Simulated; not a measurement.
Base system: CsPbCl₃ in the cubic perovskite structure (space group Pm-3m, No. 221).

```
CsPbCl3
1.0
    5.73560     0.00000     0.00000
    0.00000     5.73560     0.00000
    0.00000     0.00000     5.73560
Cs Pb Cl
1 1 3
Direct
  0.00000   0.00000   0.00000
  0.50000   0.50000   0.50000
  0.00000   0.50000   0.50000
  0.50000   0.50000   0.00000
  0.50000   0.00000   0.50000
```

Cartesian axes are those of the cell as printed.

Level of theory: PBE, PAW, cutoff 420 eV, no spin-orbit coupling.

Base values:

- Volume per atom = 37.74 Å³

One thing is altered: biaxial strain +4.30 %, plane normal [110], relaxed out of plane (Cartesian); in-plane vectors clamped, the third vector and the atoms free.

What does the calculation give for the volume per atom after the change?

The volume per atom grows by 1.707 Å³ to 39.44 Å³.

Predict the new in-plane stress.

The mean in-plane stress (compression positive) is -1.2 GPa.

No phonon test of stability was made. Many cubic perovskites are stable only at high temperature; tilts and polar distortions were not tested. This is not the structure that CsPbCl3 has at room temperature and ambient pressure.
